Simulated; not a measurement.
The reference is AlN in the zinc blende structure (space group F-43m, No. 216; a = 4.378 Å). Axes: x, y, z lie along the cube axes.

Calculations: DFT with PBEsol, PAW potentials and a 420 eV plane-wave cutoff, scalar-relativistic without spin-orbit coupling.

It is then changed as follows: the cell is scaled by 1.0150 in all directions, atoms relaxed at fixed cell.

Predict the stress tensor and what it implies for the stiffness.

Stress of the strained cell less that of the base (GPa, compression positive):
```
  -8.20    0.00    0.00
   0.00   -8.20    0.00
   0.00    0.00   -8.20
```

Then B = −ΔP/(ΔV/V₀) with ΔV/V₀ = 0.0457 gives secant stiffness values (nonlinear terms included at this strain): B ≈ 180 GPa.

As a check, the harmonic strain energy −½ V₀ Δσ:ε is 12 meV/atom; the computed energy rise is 13 meV/atom.

No phonon test of stability was made. This is not the structure that AlN has at room temperature and ambient pressure.
